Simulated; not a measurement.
Starting structure for O on the 1x1 (100) surface of monoclinic ZrO2 (cut with top plane 2 O), one in a 1x1 cell, started at the site 'top O'.

Host crystal: monoclinic ZrO2, with a band gap (PBE, scalar-relativistic without spin-orbit coupling).

```xyz
25
Lattice="5.2418 0.0000 0.0000 0.0000 5.3788 0.0000 0.0000 0.0000 29.0000" Properties=species:S:1:pos:R:3 pbc="T T T"
O      1.0287     4.6930     9.7952
O      1.5922     2.0036     9.7952
Zr     0.3851     0.8845    10.8571
Zr     2.2357     3.5739    10.8571
O      3.8845     4.8514    11.6201
O      3.9781     2.1620    11.6201
O      1.2717     2.3532    12.3069
O      1.3492     5.0426    12.3069
Zr     2.9062     0.9371    13.0821
Zr     4.9565     3.6265    13.0821
O      3.4997     2.6974    14.1411
O      4.3629     5.3869    14.1411
O      0.8788     3.6274    14.8589
O      1.7420     0.9380    14.8589
Zr     0.2853     0.0089    15.9179
Zr     2.3356     2.6983    15.9179
O      3.8926     3.9717    16.6931
O      3.9701     1.2823    16.6931
O      1.2636     1.4734    17.3799
O      1.3573     4.1628    17.3799
Zr     3.0060     0.0615    18.1429
Zr     4.8566     2.7509    18.1429
O      3.6495     1.6319    19.2048
O      4.2131     4.3213    19.2048
O      3.6495     1.6319    20.5448
```

Computed with PBE (plane waves to 420 eV, PAW).

Slab: 25 atoms, 9.4 Å thick at the start under the adsorbate (thin: gaps and levels are the slab's own); k 4x4x1, smearing 0.01 eV, dipole-corrected; 12 atoms held, the rest relaxed; no symmetry held; spin-polarised, no spin-orbit, no U, no dispersion correction. Held atoms (counted from 1): 1, 2, 3, 4, 5, 6, 7, 8, 9, 10, 11, 12.

Q: Which atoms move most when this structure relaxes, how far, and what energy is gained?

A: the energy falls by 2.01 eV; the adsorbate paired with a surface O atom. The run ends with a moment of 0.0 μB a cell. At the end it is bonded to O + Zr. In PBE it is, or lies within 0.03 eV of, the lowest of the starts that converged. Moves over a fifth of the largest (Å, atoms counted from 1):

```tsv
atom	Δx	Δy	Δz
O25	-1.24	-0.43	-0.62
O23	-0.17	0.27	0.05
```

Path of the relaxation:

| step | E − E_final (eV) | largest force component (eV/Å) |
|---|---|---|
| 1 | 2.006 | 2.284 |
| 3 | 1.523 | 0.722 |
| 4 | 1.281 | 1.278 |
| 6 | 0.637 | 1.547 |
| 7 | 0.266 | 1.178 |
| 9 | 0.017 | 0.289 |
| 10 | 0.011 | 0.244 |
| 14 | 0.000 | 0.023 |
